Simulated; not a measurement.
**ZrGe (model structure, started from the FeB type, Pnma, No. 62, 8 atoms in the cell): properties by level of theory**

| level (code) | volume per atom (Å³/atom) | formation enthalpy (eV/atom) |
|---|---|---|
| PBE | 19.00 | -0.816 |
| PBEsol | 18.33 | -0.906 |
| PBE-D3(BJ) | 18.35 | -0.901 |

Caveats: the relaxation could not lower the start's symmetry, so the cell can be a saddle point above a distorted one (all rows). The program's density-functional and Hartree–Fock values are scalar-relativistic unless marked +SOC, with PAW data made under PBE.

Static lattice: no zero-point or thermal effects.

The model structure was made by putting Zr and Ge into the FeB prototype. Under PBE-D3(BJ) it relaxes to the same structure as the Materials Project's entry mp-1025513.

The program is a code for electronic structure.
